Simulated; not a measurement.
Start of a relaxation of tetragonal indium (0 0 1) on zinc-blende CdTe (0 0 1) (film strained to the substrate, started from cuts of the bulks and a machine-learned relaxation; slabs Cd4Te4 and In8, which can lie off the formulas), prepared with a machine-learned potential:

```xyz
16
Lattice="4.6810 0.0000 0.0245 0.0000 4.6810 0.0052 2.0774 1.9777 23.9761" Properties=species:S:1:pos:R:3 pbc="T T T"
Cd     4.7184     4.6301     6.2873
Cd     2.4637     2.1863     2.9384
Cd     5.2810     4.5117    12.8485
Cd     2.3312     2.2910     9.5868
Te     4.8036     2.2860     4.6315
Te     2.7510     4.5373     1.3288
Te     4.6734     2.1799    11.2517
Te     2.3708     4.6290     7.9537
In     1.5652     5.0899    17.5077
In     4.0106     2.8216    17.4517
In     1.6165     2.9329    15.0896
In     3.6945     5.3034    15.1675
In     5.9600     5.2340    22.6764
In     3.6187     3.0623    22.8555
In     6.3845     2.6821    20.3628
In     4.1515     5.1521    20.3820
```

These are PBE (plane waves to 420 eV, PAW) values and carry that method's errors. Spin–orbit coupling is left out; the runs are not spin-polarised. Its k-point mesh 7×7×1, Fermi–Dirac width 0.05 eV.

Held fixed: cell quantities a, b, gamma; free forces relaxed under 0.04 eV/Å.

What does it relax into, and how much energy is released?

The energy falls by 0.598 eV, and the end has space group P1.

```xyz
16
Lattice="4.6741 -0.0060 0.2560 -0.0069 4.6751 0.2354 3.2549 3.1505 24.4204" Properties=species:S:1:pos:R:3 pbc="T T T"
Cd     5.4138     4.7937     6.8195
Cd     3.2763     2.6233     3.2744
Cd     5.0199     4.4174    13.5449
Cd     2.9053     2.2864     9.8717
Te     5.5199     2.5384     5.0614
Te     3.3421     5.0438     1.7135
Te     5.1480     2.1796    11.6728
Te     2.9860     4.7052     8.3493
In     2.3512     6.3847    18.0484
In     4.6762     4.0397    18.2126
In     2.5562     4.2410    15.4777
In     4.8571     6.5836    15.8547
In     6.7124     6.0483    23.2843
In     4.3656     3.6899    23.6075
In     6.8528     3.8395    20.7829
In     4.5044     6.1848    20.7785
```
